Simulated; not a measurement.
One structure in several materials: (110) film, 6 layers, bare, biaxial strain -3.0 %. Model cells with vacuum, each cut from its own PBE crystal and relaxed in the symmetry of the start; in-plane lattice held, smallest surface cell. Spin was allowed only where a name says so.

Candidates: ZnSe (zinc blende); CdS (zinc blende, the less common polytype); SiC (zinc blende, 3C); InSb (zinc blende). Spin-orbit coupling is left out.

Task: Order them by gap (lowest first) at the level PBE run with an electronic-structure code.

Result: InSb (zinc blende) (0.40 eV), SiC (zinc blende, 3C) (0.56 eV), CdS (zinc blende, the less common polytype) (1.4 eV), ZnSe (zinc blende) (1.6 eV)
